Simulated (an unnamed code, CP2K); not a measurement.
A CP2K input for a self-consistent single point of SnSb (Fm-3m, 2 atoms in the cell) (DFT PBEsol, GPW, DZVP-MOLOPT-SR-GTH basis, GTH-PBE potentials (GTH_POTENTIALS)):

```
&GLOBAL
  PROJECT snsb
  RUN_TYPE ENERGY_FORCE
  PRINT_LEVEL LOW
&END GLOBAL
&FORCE_EVAL
  METHOD Quickstep
  STRESS_TENSOR ANALYTICAL
  &DFT
    BASIS_SET_FILE_NAME BASIS_MOLOPT
    POTENTIAL_FILE_NAME GTH_POTENTIALS
    &QS
      METHOD GPW
      EPS_DEFAULT 1E-11
    &END QS
    &MGRID
      CUTOFF 400
      REL_CUTOFF 60
      NGRIDS 4
    &END MGRID
    &SCF
      SCF_GUESS ATOMIC
      EPS_SCF 1E-7
      MAX_SCF 100
      ADDED_MOS 4
      &DIAGONALIZATION
        ALGORITHM STANDARD
      &END DIAGONALIZATION
      &MIXING
        METHOD BROYDEN_MIXING
        ALPHA 0.3
        NBUFFER 10
      &END MIXING
      &SMEAR ON
        METHOD FERMI_DIRAC
        ELECTRONIC_TEMPERATURE [K] 1160.45
      &END SMEAR
    &END SCF
    &KPOINTS
      SCHEME MONKHORST-PACK 12 12 12
      GAMMA_CENTERED T
    &END KPOINTS
    &XC
      &XC_FUNCTIONAL
        &PBE
          PARAMETRIZATION PBESOL
        &END PBE
      &END XC_FUNCTIONAL
    &END XC
    &PRINT
      &MO
        EIGENVALUES T
        OCCUPATION_NUMBERS T
        NDIGITS 8
        FILENAME mo
        &EACH
          QS_SCF 0
        &END EACH
        ADD_LAST NUMERIC
      &END MO
      &MULLIKEN OFF
      &END MULLIKEN
    &END PRINT
  &END DFT
  &SUBSYS
    &CELL
      ABC 4.25384700 4.25384626 4.25384636
      ALPHA_BETA_GAMMA 59.99999762 60.00000278 60.00000202
      PERIODIC XYZ
    &END CELL
    &COORD
      SCALED
      Sn       0.50000000     0.50000000     0.50000000
      Sb       0.00000000     0.00000000     0.00000000
    &END COORD
    &KIND Sn
      BASIS_SET DZVP-MOLOPT-SR-GTH-q4
      POTENTIAL GTH-PBE-q4
    &END KIND
    &KIND Sb
      BASIS_SET DZVP-MOLOPT-SR-GTH-q5
      POTENTIAL GTH-PBE-q5
    &END KIND
  &END SUBSYS
  &PRINT
    &FORCES ON
    &END FORCES
    &STRESS_TENSOR ON
    &END STRESS_TENSOR
  &END PRINT
&END FORCE_EVAL
```

Translate this input to the unnamed code.

This is the input that was run; spellings and numerical settings could be chosen otherwise.

Unnamed-code input:
```yaml
# SnSb
crystal:
  lattice:
    - [0.000000, 3.007924, 3.007924]
    - [3.007924, 0.000000, 3.007924]
    - [3.007924, 3.007924, 0.000000]
  atoms:
    - { symbol: Sn, position: [0.500000, 0.500000, 0.500000] }
    - { symbol: Sb, position: [0.000000, 0.000000, 0.000000] }
kpoints:
  mp_grid: { grid: [12, 12, 12] }
hamiltonian:
  xc: pbesol
  pseudopotentials: { paw: { folder: ./paw }, kind: paw }
scf:
  occupations: { method: fermi_dirac, width: 0.1 }
output:
  forces: true
  eigenvalues: true
  stress: true
```

Basis, cutoffs, solver keys and any potentials are the target program's own. This input uses DFT, PBEsol, plane waves, PAW files made with PBE. Both were run: pressure 5.75 GPa in CP2K and 2.32 in the unnamed code. The unnamed code's pressure is the one without its finite-basis correction.

On CP2K: the starting cell comes from a database of computed structures (which also holds hypothetical and non-ambient phases and stackings), without a prior relaxation at this level. For this run, on top of that: lattice scaled by 0.98. Values carry the incompleteness of an atom-centred basis. The potentials were made for another functional than the one used. With a pressure of about 6 GPa the cell is away from its equilibrium volume at this level.

On the unnamed code: the starting cell comes from a database of computed structures (which also holds hypothetical and non-ambient phases and stackings), without a prior relaxation at this level. For this run, on top of that: lattice scaled by 0.98.
